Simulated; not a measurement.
**Ge3N4 (Fd-3m, No. 227, 14 atoms in the cell; start mp-476): properties by level of theory**

| level (code) | lattice parameter a (Å) | band gap (eV) |
|---|---|---|
| LDA | (withheld) | (withheld) |
| PBE | 8.314 | 2.24 |
| PBEsol | 8.232 | 2.12 |

What belongs in the gaps?


- LDA, lattice parameter a (Å): 8.166
- LDA, band gap (eV): 2.07

Computed values are for a static lattice. Levels without +SOC have no spin–orbit coupling; where heavier elements are present it shifts gaps, mostly down, and can invert bands.  Band gaps are at the PBEsol cell; each lattice parameter is from that level's own relaxation. The program's density-functional and Hartree–Fock values are scalar-relativistic unless marked +SOC, with PAW data made under PBE.

Caveats: the relaxation could not lower the start's symmetry, so the cell can be a saddle point above a distorted one (LDA, PBE, PBEsol). The program's density-functional and Hartree–Fock values are scalar-relativistic unless marked +SOC, with PAW data made under PBE.

The computed numbers hold no vibrational or temperature effects.

A start named mp-… is a Materials Project structure, which need not be a measured phase.
